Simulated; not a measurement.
composition Si15As, cell Si60As4, first heated far above this temperature, then brought to it, which is still well above silicon's melting point [in the run: it was liquid; mean temperature 2207 K (target 2340 K)]; MD at a mean temperature of 2207 K and a mean pressure of -0.7 GPa, 5.2 ps sampled (in preparation the cell's shape was held), k-points: one point, (1/4, 1/4, 1/4), no spin polarisation or spin-orbit coupling.

Prepared at the same level. The solute's share, one atom in sixteen, is far above doping levels in devices. Atoms moved only 3.7 Å² (mean square) in the hot stage, but much further in the sampled run (As about 25, Si about 66 Å²). The cell wasn't fully relaxed to the target pressure: the run's mean is -0.7 GPa. On the run's last frame a denser k-mesh moved the forces by 0.085 eV/Å rms, the static pressure by -0.02 GPa and the free energy by 0 meV/atom, which is about how far such values are converged. Warnings of the run: stress scf threshold loose, symmetry auto disabled.

Task: Estimate the coordination of Si (bonds up to As-Si 3.34, Si-Si 3.30 Å); first peak of g(Si-Si); Si-Si-Si angle that the program with PBE returns for this input.

Result: 
- coordination of Si (bonds up to As-Si 3.34, Si-Si 3.30 Å) = 6.7 (7-fold 28 %, 6-fold 27 %, 8-fold 18 %)
- first peak of g(Si-Si) = 2.45 Å, height 2.1
- Si-Si-Si angle = mean 98°, spread 33°, most frequent near 56°
